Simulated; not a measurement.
zinc blende CdS, (110) cell, strained to MgS (CdS held in this type, which need not be the stable form; held in plane at the PBE lattice of zinc blende MgS, not of its stable rock salt form): strain -3.84 and -3.84 % in plane, +3.93 % along the normal after relaxing.

```
CELL_PARAMETERS angstrom
      4.02922     0.00000     0.00000
      0.00000     5.69814     0.00000
      0.00000     0.00000     4.35480
ATOMIC_POSITIONS crystal
  Cd 0.00000 0.99076 0.00000
  S  0.50000 0.25924 0.00000
  Cd 0.50000 0.49076 0.50000
  S  0.00000 0.75924 0.50000
```

Methods: PBE (plane waves to 420 eV, PAW); r2SCAN (plane waves to 500 eV, PAW); PBE with spin-orbit coupling (plane waves to 420 eV, PAW); HSE06 (plane waves to 420 eV, PAW). Geometries and values that name no level are of the first. Values not marked SOC have no spin–orbit coupling; PBE gaps are too small against experiment. Its k-point mesh 8×6×7, Fermi–Dirac width 0.01 eV. HSE06 ran on meshes of its own (5×4×5); its edges and gaps are taken over the mesh and over extra points off it, mostly where PBE has its edges.

All levels ran on one geometry.

```json
[
 {"level": "PBE", "mesh": "8×6×7", "gap (eV)": "0.97", "valence edge over the mean potential (eV)": "1.33", "conduction edge (eV)": "2.30"},
 {"level": "r2SCAN", "mesh": "8×6×7", "gap (eV)": "1.41", "valence edge over the mean potential (eV)": "1.07", "conduction edge (eV)": "2.48"},
 {"level": "HSE06", "mesh": "5×4×5", "gap (eV)": "1.97", "valence edge over the mean potential (eV)": "0.69", "conduction edge (eV)": "2.66"},
 {"level": "PBE+SOC", "mesh": "8×6×7", "gap (eV)": "0.96", "valence edge over the mean potential (eV)": "1.34", "conduction edge (eV)": "2.30"}
]
```
